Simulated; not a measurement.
A periodic model of molten Ti$_{20}$O$_{38}$: The frame is taken from the liquid, at a set temperature of 2600 K (mean kinetic temperature of the stretch 2810 K), run with the CHGNet potential and a short-range wall. O atoms were pushed apart under 1.9 Å during the dynamics, to hinder bonds among them. The volume is set by the preparation, not predicted. It is a model cell: composition and starting density were chosen by hand, and all elements were melted together. Formal charges leave 4 electrons over. Levels lie close to the Fermi energy in this frame, and no moments were tried. The stretch lasted under a few ps.

```yaml
crystal:
  lattice:
    - [8.75069, 0.00000, 0.00000]
    - [0.00000, 8.75069, 0.00000]
    - [0.00000, 0.00000, 8.75069]
  atoms:
    - { symbol: Ti, position: [0.70861, 0.31294, 0.28400] }
    - { symbol: Ti, position: [0.12404, 0.31695, 0.46812] }
    - { symbol: Ti, position: [0.55628, 0.19020, 0.69630] }
    - { symbol: Ti, position: [0.62424, 0.46951, 0.55809] }
    - { symbol: Ti, position: [0.29124, 0.82688, 0.21395] }
    - { symbol: Ti, position: [0.74446, 0.06165, 0.46376] }
    - { symbol: Ti, position: [0.76467, 0.84966, 0.16275] }
    - { symbol: Ti, position: [0.52697, 0.72196, 0.36688] }
    - { symbol: Ti, position: [0.42811, 0.17660, 0.11202] }
    - { symbol: Ti, position: [0.96513, 0.41951, 0.79487] }
    - { symbol: Ti, position: [0.31041, 0.51944, 0.65654] }
    - { symbol: Ti, position: [0.51733, 0.89740, 0.88971] }
    - { symbol: Ti, position: [0.96355, 0.77144, 0.45637] }
    - { symbol: Ti, position: [0.76418, 0.67862, 0.77562] }
    - { symbol: Ti, position: [0.13607, 0.82325, 0.88994] }
    - { symbol: Ti, position: [0.28509, 0.93418, 0.59923] }
    - { symbol: Ti, position: [0.09163, 0.18424, 0.11389] }
    - { symbol: Ti, position: [0.85125, 0.02618, 0.87922] }
    - { symbol: Ti, position: [0.50287, 0.54455, 0.02798] }
    - { symbol: Ti, position: [0.03458, 0.55963, 0.21717] }
    - { symbol: O, position: [0.00062, 0.20231, 0.89203] }
    - { symbol: O, position: [0.77361, 0.70299, 0.52187] }
    - { symbol: O, position: [0.79062, 0.46677, 0.72053] }
    - { symbol: O, position: [0.60867, 0.36971, 0.06250] }
    - { symbol: O, position: [0.17055, 0.10357, 0.53037] }
    - { symbol: O, position: [0.20925, 0.57796, 0.82291] }
    - { symbol: O, position: [0.94715, 0.80639, 0.26100] }
    - { symbol: O, position: [0.32723, 0.35958, 0.50495] }
    - { symbol: O, position: [0.45548, 0.64598, 0.57318] }
    - { symbol: O, position: [0.52469, 0.16868, 0.27505] }
    - { symbol: O, position: [0.75713, 0.12050, 0.67974] }
    - { symbol: O, position: [0.03748, 0.35603, 0.63209] }
    - { symbol: O, position: [0.54455, 0.68839, 0.85297] }
    - { symbol: O, position: [0.26475, 0.10215, 0.18494] }
    - { symbol: O, position: [0.05766, 0.54621, 0.42873] }
    - { symbol: O, position: [0.63759, 0.67683, 0.15241] }
    - { symbol: O, position: [0.86409, 0.51413, 0.13736] }
    - { symbol: O, position: [0.63561, 0.27708, 0.50563] }
    - { symbol: O, position: [0.10684, 0.36830, 0.18427] }
    - { symbol: O, position: [0.88223, 0.25737, 0.39979] }
    - { symbol: O, position: [0.91753, 0.64201, 0.90217] }
    - { symbol: O, position: [0.60936, 0.09162, 0.90616] }
    - { symbol: O, position: [0.48310, 0.39400, 0.74238] }
    - { symbol: O, position: [0.16608, 0.72669, 0.06253] }
    - { symbol: O, position: [0.66970, 0.90387, 0.32105] }
    - { symbol: O, position: [0.73424, 0.87169, 0.92901] }
    - { symbol: O, position: [0.94370, 0.86495, 0.75632] }
    - { symbol: O, position: [0.38315, 0.87070, 0.43386] }
    - { symbol: O, position: [0.06533, 0.97330, 0.02520] }
    - { symbol: O, position: [0.91083, 0.95982, 0.52142] }
    - { symbol: O, position: [0.83782, 0.10721, 0.11371] }
    - { symbol: O, position: [0.30735, 0.90863, 0.82028] }
    - { symbol: O, position: [0.58538, 0.47989, 0.36352] }
    - { symbol: O, position: [0.51637, 0.99649, 0.67964] }
    - { symbol: O, position: [0.34025, 0.41593, 0.07817] }
    - { symbol: O, position: [0.15744, 0.78056, 0.56555] }
    - { symbol: O, position: [0.35350, 0.65036, 0.21385] }
    - { symbol: O, position: [0.42538, 0.93617, 0.08855] }
```

Method: PBE, scalar-relativistic without spin-orbit coupling (plane waves to 420 eV, PAW). Sampling: one k-point at (1/4, 1/4, 1/4); Fermi-Dirac width 0.1 eV; no spin polarisation. One k-point is coarse where levels lie close to the Fermi energy, as here: forces can move by some tenths of an eV/Å on a denser mesh.

### Question
What static pressure (without the ions' kinetic part) does the frame have on this sampling and cutoff?

### Answer
9.85 GPa

### Question
Give the DFT forces beside those of the CHGNet potential, and the mean absolute difference of the components.

### Answer

| atom | Fx | Fy | Fz | Fx CHGNet | Fy CHGNet | Fz CHGNet |
|---|---|---|---|---|---|---|
| Ti1 | -0.39 | 0.52 | -2.22 | 0.36 | 0.35 | -2.47 |
| Ti2 | 1.76 | -2.72 | -4.62 | 2.33 | -2.88 | -4.44 |
| Ti3 | 1.53 | 1.10 | 1.82 | 1.69 | 1.34 | 1.75 |
| Ti4 | -0.65 | 3.30 | 2.84 | -0.68 | 2.93 | 3.26 |
| Ti5 | -1.75 | 5.20 | -0.05 | -3.06 | 5.87 | -1.07 |
| Ti6 | 1.86 | 2.05 | 1.33 | 2.44 | 1.66 | 1.28 |
| Ti7 | 1.51 | -0.33 | -3.62 | 2.29 | -0.16 | -4.50 |
| Ti8 | 1.25 | -1.57 | 0.18 | 1.36 | -1.56 | 0.17 |
| Ti9 | 4.26 | 3.34 | -3.52 | 3.81 | 3.53 | -4.67 |
| Ti10 | 1.71 | 0.17 | 7.16 | 2.75 | 0.25 | 7.59 |
| Ti11 | 1.27 | -0.18 | -0.05 | 1.07 | -0.32 | -0.10 |
| Ti12 | -1.08 | 2.14 | 0.08 | -0.58 | 1.91 | 0.03 |
| Ti13 | 0.16 | -0.54 | 4.74 | 0.72 | -0.61 | 4.58 |
| Ti14 | 1.83 | 2.89 | 0.24 | 1.60 | 3.21 | 0.24 |
| Ti15 | -4.66 | -1.13 | -0.12 | -4.50 | -0.94 | -0.48 |
| Ti16 | -1.54 | 2.83 | -0.68 | -1.62 | 3.12 | -0.40 |
| Ti17 | -5.08 | -2.61 | -3.10 | -4.96 | -2.84 | -3.55 |
| Ti18 | 2.64 | 4.28 | -1.22 | 2.39 | 4.17 | -0.78 |
| Ti19 | -1.26 | -3.76 | 1.63 | -1.39 | -3.14 | 1.69 |
| Ti20 | 0.02 | 1.16 | -2.49 | 0.44 | 1.78 | -2.50 |
| O21 | 0.23 | 3.16 | -0.13 | 0.20 | 3.24 | -0.34 |
| O22 | -1.46 | -1.73 | 1.67 | -1.35 | -1.75 | 1.41 |
| O23 | -3.21 | -0.14 | -1.49 | -3.85 | -0.12 | -1.78 |
| O24 | 0.82 | 0.29 | 0.21 | 1.14 | -0.10 | 0.32 |
| O25 | 1.26 | -0.49 | 0.30 | 1.15 | -0.08 | 0.05 |
| O26 | -0.88 | -0.60 | -1.22 | -1.02 | -0.39 | -1.33 |
| O27 | 1.05 | -0.92 | -2.16 | 0.70 | -0.69 | -2.60 |
| O28 | -1.75 | 0.87 | 0.10 | -2.03 | 0.70 | -0.13 |
| O29 | 0.63 | -0.64 | -0.59 | 1.04 | -0.72 | -0.48 |
| O30 | 2.35 | 0.15 | 1.93 | 2.91 | 0.30 | 2.37 |
| O31 | 1.77 | -0.17 | 1.07 | 1.44 | 0.43 | 0.92 |
| O32 | 0.44 | 0.05 | 1.20 | 0.23 | -0.14 | 1.19 |
| O33 | 0.63 | -1.36 | 0.06 | 0.60 | -1.32 | -0.06 |
| O34 | -3.96 | -0.24 | 2.54 | -3.77 | -0.92 | 3.15 |
| O35 | -0.32 | 0.40 | -0.83 | -0.29 | -0.12 | -0.61 |
| O36 | -0.45 | 1.28 | 0.52 | -0.89 | 1.58 | 0.45 |
| O37 | 0.12 | -0.88 | 1.96 | -0.32 | -1.23 | 2.16 |
| O38 | -0.53 | -3.55 | 0.25 | -0.60 | -3.76 | 0.68 |
| O39 | 0.20 | -0.33 | 1.71 | 0.18 | 0.18 | 1.98 |
| O40 | 0.19 | -0.88 | -1.20 | -0.51 | -0.86 | -1.51 |
| O41 | 0.21 | -1.84 | -1.04 | 0.38 | -1.89 | -0.92 |
| O42 | -1.55 | 2.52 | 1.07 | -1.44 | 3.01 | 1.53 |
| O43 | -0.20 | 0.41 | -0.07 | -0.08 | 0.43 | 0.08 |
| O44 | -0.57 | -1.77 | 1.78 | -0.74 | -1.42 | 2.53 |
| O45 | -2.16 | 1.05 | 2.97 | -2.61 | 1.30 | 3.58 |
| O46 | -0.89 | -4.05 | 2.22 | -1.46 | -4.47 | 2.42 |
| O47 | 0.42 | 0.82 | 1.63 | 0.44 | 0.48 | 1.90 |
| O48 | 1.08 | 0.09 | -3.70 | 1.13 | 0.24 | -3.88 |
| O49 | -0.06 | -0.61 | -1.61 | -0.47 | -0.65 | -1.69 |
| O50 | -0.08 | 0.76 | -2.21 | -0.55 | 1.00 | -2.60 |
| O51 | -0.12 | -0.90 | 0.95 | -0.04 | -0.87 | 1.01 |
| O52 | -0.11 | 0.34 | -0.49 | 0.28 | 0.23 | -0.36 |
| O53 | 0.14 | 2.08 | -3.14 | -0.06 | 2.38 | -3.07 |
| O54 | -2.56 | -3.02 | -2.45 | -2.95 | -3.52 | -2.62 |
| O55 | 1.22 | -1.01 | -1.33 | 1.28 | -1.55 | -1.23 |
| O56 | -0.64 | -0.74 | 0.45 | -0.68 | -0.92 | 0.41 |
| O57 | 3.33 | -3.19 | 2.15 | 4.41 | -4.26 | 2.48 |
| O58 | 2.01 | -1.33 | -1.44 | 1.69 | -1.43 | -1.02 |
(forces in eV/Å)
Mean absolute difference 0.289 eV/Å against an r.m.s. DFT component of 1.95 eV/Å.
